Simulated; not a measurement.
## TiAl3, response to strain

Consider TiAl₃ (space group I4/mmm, No. 139; relaxed with 0.1 eV smearing).

```xyz
4
Lattice="-1.9241 1.9241 4.3064 1.9241 -1.9241 4.3064 1.9241 1.9241 -4.3064" Properties=species:S:1:pos:R:3 pbc="T T T"
Al     0.0000     0.0000     4.3064
Al     0.0000     1.9241     2.1532
Al     1.9241     0.0000     2.1532
Ti     0.0000     0.0000     0.0000
```

Cartesian axes are those of the cell as printed.

Strains are applied to the cell and any free atomic positions relax; under biaxial strain the out-of-plane vector relaxes too; under stress the whole cell relaxes.

Calculations: PBE (plane waves to 420 eV, PAW, no spin-orbit coupling).

Notes on the quantities. pressure: mean of the normal stresses, compression positive; energy relative to the base: free energy F.

```tsv
variant	shortest interatomic distance	pressure	energy relative to the base	space group
base	2.721 Å	0.0 GPa	0 meV/atom	I4/mmm (No. 139)
biaxial strain −2.69 %, plane normal [001], relaxed out of plane	___	___	___	I4/mmm (No. 139)
biaxial strain +1.59 %, plane normal [001], relaxed out of plane	2.764 Å	-2.5 GPa	+6.1 meV/atom	I4/mmm (No. 139)
isotropic strain +0.98 %	2.748 Å	-2.9 GPa	+4.4 meV/atom	I4/mmm (No. 139)
isotropic strain +3.50 %	2.816 Å	-8.8 GPa	+52 meV/atom	I4/mmm (No. 139)
isotropic strain +4.74 %	2.850 Å	-11.0 GPa	+92 meV/atom	I4/mmm (No. 139)
tensor shear ε_yz = −3.02 %	2.708 Å	0.5 GPa	+17 meV/atom	C2/m (No. 12)
uniaxial stress, 8 GPa compression along z	2.742 Å	–	+15 meV/atom	I4/mmm (No. 139)
tensor shear ε_yz = +0.18 %	2.720 Å	0.0 GPa	+0.1 meV/atom	C2/m (No. 12)
tensor shear ε_yz = +1.68 %	2.713 Å	0.1 GPa	+5.2 meV/atom	C2/m (No. 12)
```

Complete the table.


- biaxial strain −2.69 %, plane normal [001], relaxed out of plane, shortest interatomic distance: 2.648 Å
- biaxial strain −2.69 %, plane normal [001], relaxed out of plane, pressure: 5.3 GPa
- biaxial strain −2.69 %, plane normal [001], relaxed out of plane, energy relative to the base: +20 meV/atom

Stability under load was not tested beyond the relaxation. The final runs are not spin-polarised.

The program is a first-principles code.
